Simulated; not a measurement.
```yaml
crystal:
  lattice:
    - [3.59350, 0.00000, 0.00000]
    - [-1.79675, 3.11206, 0.00000]
    - [0.00000, 0.00000, 29.38600]
  atoms:
    - { symbol: Sn, position: [0.00000, 0.00000, 0.99997] }
    - { symbol: C, position: [0.00000, 0.00000, 0.07515] }
    - { symbol: Sn, position: [0.66667, 0.33333, 0.09997] }
    - { symbol: C, position: [0.66667, 0.33333, 0.17501] }
    - { symbol: Sn, position: [0.33333, 0.66667, 0.19991] }
    - { symbol: C, position: [0.33333, 0.66667, 0.27493] }
    - { symbol: Sn, position: [0.00000, 0.00000, 0.29993] }
    - { symbol: C, position: [0.00000, 0.00000, 0.37511] }
    - { symbol: Sn, position: [0.33333, 0.66667, 0.39992] }
    - { symbol: C, position: [0.33333, 0.66667, 0.47491] }
    - { symbol: Sn, position: [0.66667, 0.33333, 0.49991] }
    - { symbol: C, position: [0.66667, 0.33333, 0.57504] }
    - { symbol: Sn, position: [0.33333, 0.66667, 0.59996] }
    - { symbol: C, position: [0.33333, 0.66667, 0.67506] }
    - { symbol: Sn, position: [0.66667, 0.33333, 0.69999] }
    - { symbol: C, position: [0.66667, 0.33333, 0.77508] }
    - { symbol: Sn, position: [0.33333, 0.66667, 0.80002] }
    - { symbol: C, position: [0.33333, 0.66667, 0.87516] }
    - { symbol: Sn, position: [0.66667, 0.33333, 0.89998] }
    - { symbol: C, position: [0.66667, 0.33333, 0.97497] }
```

All values below come from PBE (plane waves to 420 eV, PAW). Scalar-relativistic, without spin–orbit coupling. Its k-point mesh 9×9×2, Fermi–Dirac width 0.01 eV.

Task: Which polytype is this, and how does it compare with the cubic form?

Result: SnC 10H (hcchchhhhc), stacking ACBABCBCBC, hexagonality 60 %, space group P3m1 (a stacking that need not occur in nature); -1.4 meV/atom against 3C, layer spacing over a = 0.8178 (ideal 0.8165).
